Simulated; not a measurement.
Base system: Cd in the hcp (Mg type) structure (space group P6_3/mmc, No. 194; close-packed planes stacked along the Cartesian z axis).

```yaml
crystal:
  lattice:
    - [2.96195, 0.00000, 0.00000]
    - [-1.48097, 2.56512, 0.00000]
    - [0.00000, 0.00000, 5.79832]
  atoms:
    - { symbol: Cd, position: [0.33333, 0.66667, 0.75000] }
    - { symbol: Cd, position: [0.66667, 0.33333, 0.25000] }
```

Level of theory: r2SCAN (plane waves to 500 eV, PAW, without spin-orbit coupling).

One change was made to it. Results:

The shortest interatomic distance shrinks by 0.028 Å (2.962 Å → 2.934 Å); the c/a ratio decreases by 0.335 to 1.623; the density falls by 2.03 g/cm³ (8.47 g/cm³ → 6.44 g/cm³).

Task: Which change produced these results?
A. Cd → Te
B. Cd → Ta
C. Cd → In
D. Cd → Ga

Result: D, Cd → Ga. For comparison, the shortest interatomic distance in the other runs: Cd → In gives 3.333 Å; Cd → Te gives 3.159 Å; Cd → Ta gives 2.887 Å.

No phonon test of stability was made. As relaxed here, Ga and Te are hypothetical phases, not in the database extracts checked. For In and Ta in this form, whether it has been made was not checked. All final runs are without spin polarisation. Ga, In, Te and Ta all changed their c/a ratio markedly on relaxing, but all kept the space group P6_3/mmc. No dispersion term is included. This is not the structure that In has at room temperature and ambient pressure. This is not the structure that Ta has at room temperature and ambient pressure.

The program is a quantum-chemistry and plane-wave code.
